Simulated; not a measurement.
# H on the 1x1 (110) surface of RhAl (cut with top plane Al + Rh), one in a 1x1 cell, started at the site 'top Al'

Computed with PBE (plane waves to 420 eV, PAW).

Model: 9-atom slab, 6.5 Å thick at the start under the adsorbate (thin: gaps and levels are the slab's own), 10x8x1 mesh, Fermi-Dirac 0.1 eV, dipole correction, 4 atoms held, the rest relaxed; symmetry of the start imposed; no spin, no spin-orbit, no U, no dispersion correction. At the end it is bonded to Al. In PBE this state lies 1.22 eV over the lowest of the starts that converged ('hollow Al-Rh-Rh').

```yaml
adsorption energy against ½ H2(g): 0.79 eV
work_function_of_the_top_face: 5.87 eV
change_of_the_work_function: 1.05 eV
change_of_the_step_from_the_bottom_to_the_top_vacuum_level_against_the_clean_slab: 1.05 eV
energy_released_by_relaxation: 0.062 eV
height of the binding atom over the mean of the host atoms within 0.3 Å of the top one: 1.763 Å
nearest_host_atoms_of_the_binding_atom: Al at 1.64 Å, Rh at 3.21 Å, Rh at 4.15 Å
largest_move_of_a_host_atom: 0.07 Å
cost: about 70 core-seconds (a rough figure)
```

A negative adsorption energy means that the adsorbate is more stable on the surface than in its reference.
